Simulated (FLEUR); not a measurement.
# Worked example: self-consistent single point of KF (I4mm, 2 atoms in the cell) in FLEUR

Computed with PBE, all-electron FLAPW (FLEUR), scalar-relativistic valence in FLEUR.

This input was run:

Input of the input generator:

```
KF
&input film=f /
-0.0000000000 5.0802924703 5.0802924703
5.0802924703 -0.0000000000 5.0802924703
5.0802924703 5.0802924703 -0.0000000000
1.0
1.0 1.0 1.0

2
19 0.0092990000 0.0092990000 -0.0092990000
9 0.5000000000 0.5000000000 0.5000000000

&comp jspins=1 /
&kpt div1=4 div2=4 div3=4 gamma=t /
&end /
```

```xml
<?xml version="1.0" encoding="UTF-8" standalone="no"?>
<fleurInput fleurInputVersion="0.39">
   <comment>
      KF                                                                                                  
   </comment>
   <calculationSetup>
      <cutoffs Kmax="3.8" Gmax="11.4" GmaxXC="11.4" numbands="0"/>
      <scfLoop itmax="80" minDistance="0.00001" maxIterBroyd="15" imix="Anderson" alpha="0.05" precondParam="0.0" spinf="2.0"/>
      <coreElectrons ctail="T" frcor="F" kcrel="0" coretail_lmax="0"/>
      <xcFunctional name="pbe" relativisticCorrections="F"/>
      <magnetism jspins="1"/>
      <soc l_soc="F" theta="0.0" phi="0.0" spav="F"/>
      <expertModes spex="0" secvar="F"/>
      <geometryOptimization l_f="T" forcealpha="1.0" forcemix="BFGS" epsdisp="0.00001" epsforce="0.00001"/>
      <ldaU l_linMix="F" mixParam="0.05" spinf="1.0"/>
   </calculationSetup>
   <cell>
      <bzIntegration valenceElectrons="16.0" mode="hist" fermiSmearingEnergy="0.00183747">
         <kPointListSelection listName="default-1"/>
         <!-- k-points included here -->
         <xi:include xmlns:xi="http://www.w3.org/2001/XInclude" href="kpts.xml"> </xi:include>
      </bzIntegration>
      <!-- symmetry operations included here -->
      <xi:include xmlns:xi="http://www.w3.org/2001/XInclude" href="sym.xml"> </xi:include>
      <bulkLattice scale="1.0">
         <bravaisMatrix>
            <row-1>    0.0000000000000000     5.0802924702999999     5.0802924702999999</row-1>
            <row-2>    5.0802924702999999     0.0000000000000000     5.0802924702999999</row-2>
            <row-3>    5.0802924702999999     5.0802924702999999     0.0000000000000000</row-3>
         </bravaisMatrix>
      </bulkLattice>
   </cell>
   <atomSpecies>
      <species name="Potassium (K)" element="K" atomicNumber="19">
         <mtSphere radius="2.68" gridPoints="925" logIncrement="0.013"/>
         <atomicCutoffs lmax="10" lnonsphr="8"/>
         <electronConfig flipSpins="F">
            <coreConfig>(1s1/2) (2s1/2) (2p1/2) (2p3/2)</coreConfig>
            <valenceConfig>(3s1/2) (3p1/2) (3p3/2) (4s1/2)</valenceConfig>
            <stateOccupation state="(4s1/2)" spinUp="0.5" spinDown="0.5"/>
         </electronConfig>
         <energyParameters s="4" p="4" d="3" f="4"/>
         <lo type="SCLO" l="0" n="3" eDeriv="0"/>
         <lo type="SCLO" l="1" n="3" eDeriv="0"/>
      </species>
      <species name="Fluorine (F)" element="F" atomicNumber="9">
         <mtSphere radius="1.68" gridPoints="583" logIncrement="0.019"/>
         <atomicCutoffs lmax="6" lnonsphr="4"/>
         <electronConfig flipSpins="F">
            <coreConfig>(1s1/2)</coreConfig>
            <valenceConfig>(2s1/2) (2p1/2) (2p3/2)</valenceConfig>
            <stateOccupation state="(2p1/2)" spinUp="0.8333333333333" spinDown="0.8333333333333"/>
            <stateOccupation state="(2p3/2)" spinUp="1.6666666666667" spinDown="1.6666666666667"/>
         </electronConfig>
         <energyParameters s="2" p="2" d="3" f="4"/>
      </species>
   </atomSpecies>
   <atomGroups>
      <atomGroup species="Potassium (K)">
         <relPos label="                   1">.0092990000 .0092990000 -.0092990000</relPos>
         <force calculate="T" relaxXYZ="TTT"/>
      </atomGroup>
      <atomGroup species="Fluorine (F)">
         <relPos label="                   2">1.000/2.000 1.000/2.000 1.000/2.000</relPos>
         <force calculate="T" relaxXYZ="TTT"/>
      </atomGroup>
   </atomGroups>
   <output dos="F" band="F" slice="F">
      <checks vchk="F" cdinf="F"/>
      <bandDOS minEnergy="-.5*Htr" maxEnergy="0.5*Htr" sigma="0.015" storeEVData="T"/>
      <vacuumDOS vacdos="F" integ="F" star="F" nstars="0" locx1="0.0" locy1="0.0" locx2="0.0" locy2="0.0" nstm="0" tworkf="0.0"/>
      <unfoldingBand unfoldBand="F" supercellX="1" supercellY="1" supercellZ="1"/>
      <plotting iplot="0" polar="F">
         <plot TwoD="T" vec1="  1.0  0.0  0.0" vec2="  0.0  1.0  0.0" vec3="  0.0  0.0  1.0" zero="  0.0  0.0  0.0" file="plot"/>
      </plotting>
      <chargeDensitySlicing numkpt="0" minEigenval="0.0" maxEigenval="0.0" nnne="0" pallst="F"/>
      <specialOutput eonly="F"/>
      <magneticCircularDichroism mcd="F" energyLo="-10.0" energyUp="0.0"/>
   </output>
  <!-- We include the file relax.xml here to enable relaxations (see documentation) -->
  <xi:include xmlns:xi="http://www.w3.org/2001/XInclude" href="relax.xml"> <xi:fallback/> </xi:include>
</fleurInput>
```

The program printed (abridged):

```
      Welcome to FLEUR        (www.flapw.de)
      MaX-Release 8.1          (www.max-centre.eu)

 ========== k-point set info ==========
 Selected k-point list: default-1
 k-point list type: mesh
 4 x 4 x 4
 Number of k points: 13

 ------------Calculation Setup---------------------------
 Number of basis functions:          271
 Iteration:     1   Distance:      13.29156200 me/bohr^3
 Iteration:     2   Distance:      11.25997414 me/bohr^3
 Iteration:     3   Distance:       4.26207963 me/bohr^3
 Iteration:     4   Distance:       7.07957728 me/bohr^3
 Iteration:     5   Distance:       2.70812655 me/bohr^3
 Iteration:     6   Distance:       1.89583875 me/bohr^3
   [... 8 lines left out ...]
 Iteration:    15   Distance:       0.00011005 me/bohr^3
 Iteration:    16   Distance:       0.00009915 me/bohr^3
 Iteration:    17   Distance:       0.00006958 me/bohr^3
 Iteration:    18   Distance:       0.00001436 me/bohr^3
 Iteration:    19   Distance:       0.00000249 me/bohr^3
 Reset of history

 Run finished successfully
 Stop message:
   Structural relaxation: new displacements generated

[file out, last iteration]
             iter=     20
          p o t e n t i a l   g e n e r a t o r
[...]
          integral of pseudo charge density inside the slab=        0.000000   0.000000
     coulomb potential in the interstitial region:
          density-coulomb potential integrals
          total density-coulomb potenti    -1046.6625226880
          density-effective potential integrals for spin  1
          total density-effective poten   -1.1034056347E+03
          charge density-energy density integrals
          total charge density-energy d   -4.3911076352E+01
 Updated energy parameters for spin:           1
  Atom    1 4s branch from -0.94 to  2.06 htr. ; e_l =  0.2293
  Atom    1 4p branch from -0.28 to  2.48 htr. ; e_l =  0.3322
  Atom    1 3d branch from -9.99 to  0.72 htr. ; e_l =  0.3468
  Atom    1 4f branch from -9.99 to  2.49 htr. ; e_l =  0.5759
  Atom    1 3s branch from-12.67 to -0.94 htr. ; e_l(l -0.9886
  Atom    1 3p branch from -9.98 to -0.28 htr. ; e_l(l -0.3835
  Atom    2 2s branch from-23.95 to -0.31 htr. ; e_l = -0.7278
  Atom    2 2p branch from -9.99 to  0.41 htr. ; e_l = -0.0673
  Atom    2 3d branch from -9.99 to  4.26 htr. ; e_l =  0.3974
  Atom    2 4f branch from -9.99 to  7.46 htr. ; e_l =  0.5582
[...]
 fermi energy and band-weighting factors:
at   0.00000   0.00000   0.00000   k-weight:    0.015625
   13 eigenvalues :
   -0.991686   -0.719163   -0.376568   -0.376567   -0.376567   -0.033152   -0.033152   -0.033121
    0.196032    0.361089    0.361237    0.361237    0.420049
   [... 2 blocks of this kind left out ...]

[...]
FERMIE:
          first approx. to ef    (T=0)  :  -0.033121 htr   (energy of the highest occ. eigenvalue)
          number of occ. states  (T=0)  :        104
          first approx. to seigv (T=0)  :  -5.972089 htr
          sum of weights of occ. states :   8.000000
          sum of semicore charge        :   0.000000 e
FERHIS:  Fermi-Energy by histogram:
          bandgap                     :   0.229153 htr
          charge neutrality (T=0)     :   0.000000    (zero if the highest occ. eigenvalue is "entirely" occupied)
          no eigenvalues within 8 tkb of ef reverts to the t=0 k method.
          number of occ. states       :       104
          sum of the valence weights  :    8.000000
          entropy         :   0.000000 *kb htr/K =   0.00000 htr/K
          sum of val. single particle energies:        -5.9720890663 htr
 Direct bandgap for spin            1 :   0.22915317706312580       Htr
 at k-point            1  with k-vector    0.0000000000000000        0.0000000000000000        0.0000000000000000
          valence density: spin= 1
[...]
     l-like charge
     atom     s        p        d        f        total
 -->  1    2.00589  5.80424  0.06827  0.01223    7.89541
 -->  2    1.79803  4.62541  0.00097  0.00017    6.42462
          total charge for spin  1=   16.000000
          interst. charge =       1.679971
          mt charge=              7.895413    6.424617
          total charge  =   16.000000
          z= 19.     r(1)=  0.162701E-04     dx= 0.013000     m.t.index= 925
               n    l     j    energy       weight
               1.   0.   0.5 -129.1095      2.0000
               2.   0.   0.5  -12.6710      2.0000
               2.   1.   0.5  -10.0485      2.0000
               2.   1.   1.5   -9.9422      4.0000
          atom type    1  (spin 1)
          kinetic energy=  0.571316517570E+03     sum of the eigenvalues= -0.343426698750E+03
          0.00000001  electrons lost from core.
          z=  9.     r(1)=  0.264777E-04     dx= 0.019000     m.t.index= 583
               n    l     j    energy       weight
               1.   0.   0.5  -23.9527      2.0000
          atom type    2  (spin 1)
          kinetic energy=  0.744771799825E+02     sum of the eigenvalues= -0.479054370135E+02
          0.00000000  electrons lost from core.
          total charge for spin  1=   28.000000
          interst. charge =       1.679970
          mt charge=             17.895413    8.424617
          total charge  =   28.000000
          zc=    28.000000     qfix=    1.000000
     t o t a l  e n e r g y
          sum of eigenvalues =              -397.3042248297
          density-coulomb potential int    -1046.6625226880
          density-effective potential i    -1103.4056347439
          charge density-ex.-corr.energ      -43.9110763523
          el.-nucl. inter. diff. m.t.        714.4813824073
          Madelung term for atom type:        -5.2193774309
          el.-nucl. inter. diff. m.t.        118.7989232978
          Madelung term for atom type:        -2.4881480874
 ---->    total energy=                     -702.1287590056 htr
 ---->    (input%tkb*entropy) TS=              0.0000000000 htr
 ---->    free energy=                      -702.1287590056 htr
      extrapolation for T->0
 ---->    total electron energy=            -702.1287590056 htr
 ***** TOTAL FORCES ON ATOMS *****
 TOTAL FORCE FOR ATOM TYPE=  1  X=  0.000   Y=  0.000   Z=  0.094
                       FX_TOT= 0.000000 FY_TOT= 0.000000 FZ_TOT=-0.001450
 TOTAL FORCE FOR ATOM TYPE=  2  X=  5.080   Y=  5.080   Z=  5.080
                       FX_TOT= 0.000000 FY_TOT= 0.000000 FZ_TOT= 0.001434
```

The run converged in 19 iterations. FLEUR gives forces in its relaxation mode, with a further iteration, so its stop message speaks of a relaxation.

The starting cell has typed, rounded lattice constants, without a prior relaxation at this level. Its lattice was rescaled by up to half a per cent. One atom was moved a little off its site on purpose. Values depend on the basis (sphere radii, cutoffs, local orbitals), which need not be converged.

Cost on one core of a shared machine: roughly 40 s.
